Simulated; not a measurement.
The reference is Sr in the fcc (Cu type) structure (space group Fm-3m, No. 225; a = 6.0294 Å). Axes: x, y, z lie along the cube axes.

Calculations: unnamed code, PBE, PAW, cutoff 420 eV, no spin-orbit coupling.

Before the change:

| Quantity | Result |
|---|---|
| Shortest interatomic distance | 4.263 Å |
| Band gap | zero |

It is then changed as follows: a free-standing slab of 4 layers (4 atoms, 1 a layer) is cut normal to [111], with 15 Å of vacuum and the in-plane cell held at bulk.

Question: How does this affect the change of the spacing d12 from its bulk value of 3.481 Å, excess energy per area of both faces, change of the spacing d23 from its bulk value of 3.481 Å, shortest interatomic distance and band gap?

Answer: The change of the spacing d12 from its bulk value of 3.481 Å comes out as -2.6 %; the excess energy per area of both faces (slab less bulk energy over the cell's area: twice a surface energy) is 0.69 J/m² (uncertain by up to 0.04 J/m²); the change of the spacing d23 from its bulk value of 3.481 Å amounts to -0.3 %; the shortest interatomic distance shrinks by 0.0747 Å (4.263 Å → 4.189 Å); the band gap remains zero.

The excess energy carries the mismatch between the slab's and the bulk's meshes. Whether these cells are dynamically stable was not tested.
